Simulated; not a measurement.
Unnamed-code run on Ti2Se3 (P-3m1, 5 atoms in the cell): self-consistent single point.

Method of the run: PBEsol, default PAW files made with PBE (plane waves; the unnamed code).

The change in words: parallel starting moments (1 1 0 0 0 μB); magnetization.spin_polarized: default → true. Reference geometry:
```
CELL_PARAMETERS angstrom
      4.25642     0.00000     0.00000
     -2.12821     3.68617     0.00000
      0.00000     0.00000     6.63215
ATOMIC_POSITIONS crystal
  Ti 0.33333 0.66667 0.24670
  Ti 0.66667 0.33333 0.75330
  Se 0.00000 0.00000 0.00000
  Se 0.33333 0.66667 0.64700
  Se 0.66667 0.33333 0.35300
```

Reference input (self-consistent single point, DFT, PBEsol, plane waves, default PAW files made with PBE): kpoints.mp_grid.grid = 7 7 4; hamiltonian.xc = pbesol; hamiltonian.pseudopotentials = {kind: paw} (the program's default PAW files); scf.occupations.method = methfessel_paxton; scf.occupations.width = 0.272 eV. This run's input differs from it in these lines:

Unnamed-code input:
```diff
@@ -6,4 +6,4 @@
   atoms:
-    - { symbol: Ti, position_ang: [-0.00000246, 2.45744856, 1.63615190] }
-    - { symbol: Ti, position_ang: [2.12821346, 1.22872244, 4.99600010] }
+    - { symbol: Ti, position_ang: [-0.00000246, 2.45744856, 1.63615190], spin: 1.0 }
+    - { symbol: Ti, position_ang: [2.12821346, 1.22872244, 4.99600010], spin: 1.0 }
     - { symbol: Se, position_ang: [0.00000000, 0.00000000, 0.00000000] }
@@ -16,2 +16,4 @@
   pseudopotentials: { kind: paw }
+magnetization:
+  spin_polarized: true
 scf:
```

Log, with long lists cut:

```
SCF iter   1: F=—  HF=-21224.588828 eV  |F-HF|=—  |Δ(HF+E_count)|=         —  Δρ=3.83e-2 (↑3.83e-2 ↓2.79e-2)  dr2=6.64e0  dr2_m=9.45e-2  M=1.977 μB ∫|m|=2.431 μB  β_m=0.30  ethr=3.10e-3  ⟨swp⟩=5.2  Hψ=7873  notcnv=0
Mixer restart at iter 1: flushing history
all-band conjugate gradients solve this SCF's bands
preconditioner: auto → Kerker (q_TF=auto, 2.566 Å⁻¹)
spin=Collinear: Kerker preconditioning applied to the charge; magnetization (m = ρ↑ − ρ↓) channel mixes plain (no charge-response kernel on spin).
   [... lines left out ...]
SCF iter  15: F=—  HF=-21224.352369 eV  |F-HF|=—  |Δ(HF+E_count)|=   1.64e-8  S|Δr|=    0.00e0  Δρ=4.25e-6 (↑4.25e-6 ↓3.34e-6)  dr2=1.32e-7  dr2_m=2.15e-9  M=2.026 μB ∫|m|=2.431 μB  β_m=0.83  ethr=1.39e-10  ⟨swp⟩=7.2  Hψ=10041  notcnv=0
SCF iter  16: F=-21224.352369 eV  HF=-21224.352369 eV  |F-HF|=2.43e-8  |Δ(HF+E_count)|=   2.24e-9  S|Δr|=    0.00e0  Δρ=1.57e-6 (↑1.45e-6 ↓1.57e-6)  dr2=4.44e-8  dr2_m=4.55e-11  M=2.026 μB ∫|m|=2.431 μB  ethr=1.39e-10  ⟨swp⟩=3.2  Hψ=6954  notcnv=0
SCF 1 converged in 16 iterations: F = -21224.352369 eV  dr2 = 4.44e-8
Stability not checked (fill_not_monotonic)
Magnetization: 2.0259 μB (37.0130 up, 34.9870 down)
Absolute magnetization: 2.4152 μB (∫|ρ↑−ρ↓|, with the PAW one-centre terms)
Spin contamination: 0.0315 ħ² per cell (⟨S²⟩ above its minimum at these occupations)
Per-site moments (μB) at R_I (Å): [(0.8370314819214943, 1.0545865906324874), (0.8370314819214943, 1.0545865906324872), (-0.0580290861838748, 1.2178212518047313), (-0.055817151235080076, 1.0545865906324872), (-0.05581715123508027, 1.0545865906324874)]
Free energy (F): -21224.352369 eV
Internal energy: -21224.327792 eV  (E = F + TS)
   [... lines left out ...]
Fermi energy:    11.076278 eV
   [... lines left out ...]
  atom   5  Se     0.00000000    -0.00000000     0.12303415
--- Stress (GPa, compression-positive) ---
       -3.132520       0.000000      -0.000000
        0.000000      -3.132520      -0.000000
       -0.000000      -0.000000      -1.310032
  P = ⅓ Tr σ = -2.5250 GPa (-25.250 kbar)
  The stress holds the Pulay correction. Without it, at fixed plane waves, as pw.x and ABINIT print it: P = -2.5398 GPa
```

The run converged in 16 iterations. Against the reference run the free energy falls by 34.4 meV/atom, the pressure goes from -3.94 to -2.53 GPa, the largest force goes from 0.231 to 0.156 eV/Å and a net moment of 0.41 μB/atom forms.

The starting cell was generated: these elements placed on a structure prototype, without a prior relaxation; it need not be a known phase or ordering of this composition. The magnetic order is the one reached from the typed start; others were not searched systematically. The unnamed code's pressure includes its estimate of the finite-basis (Pulay) stress.
